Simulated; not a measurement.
What uniaxial strain ε_zz = −1.50 % does to MgSe

Take MgSe in the rock salt structure (space group Fm-3m, No. 225; a = 5.472 Å) as the base. Axes: x, y, z lie along the cube axes.

The change: uniaxial strain ε_zz = −1.50 %, all other strain components held at zero, atoms relaxed at fixed cell.

Calculations: r2SCAN (PAW; 500 eV plane waves; no SOC). Settings: 10×10×10 k-points, 0.05 eV Fermi–Dirac smearing.

| quantity | base | changed | shift |
|---|---|---|---|
| volume per atom | 20.48 Å³ | 20.18 Å³ | -0.307 Å³ |
| space group | Fm-3m (No. 225) | I4/mmm (No. 139) | – |
| shortest interatomic distance | 2.736 Å | 2.695 Å | -0.041 Å |
| energy relative to the base (free energy F) | 0 meV/atom | +1.9 meV/atom | +1.9 meV/atom |
| pressure (mean of the normal stresses, compression positive) | -0.01 GPa | 1.05 GPa | +1.06 GPa |
| band gap | 2.48 eV | 2.43 eV | -0.05 eV |
| gap character | – | indirect, Γ → M | – |
| smallest direct gap | 3.44 eV | 3.52 eV | +0.08 eV |
| electron mass | 0.48 mₑ along k, 0.25 mₑ across (at X) | 0.47 mₑ along k, 0.26 mₑ across (at X) | – |
| valence-band top at Γ (three highest levels, from the VBM) | 0.00, 0.00, 0.00 eV | 0.00, 0.00, -0.08 eV | – |
| stress (xx, yy, zz, yz, xz, xy; compression positive) | – | (0.56, 0.56, 2.03, 0.00, 0.00, 0.00) GPa | – |

Final structure:

```
MgSe
1.0
    0.00000     2.73618     2.69514
    2.73618     0.00000     2.69514
    2.73618     2.73618     0.00000
Mg Se
1 1
Direct
  0.00000   0.00000   0.00000
  0.50000   0.50000   0.50000
```

Effective masses come from finite differences of ±0.01 Å⁻¹. Along k means along the line from Γ to the band edge. No phonon test of stability was made. Labels are those of the standard path for the cell's own space group.
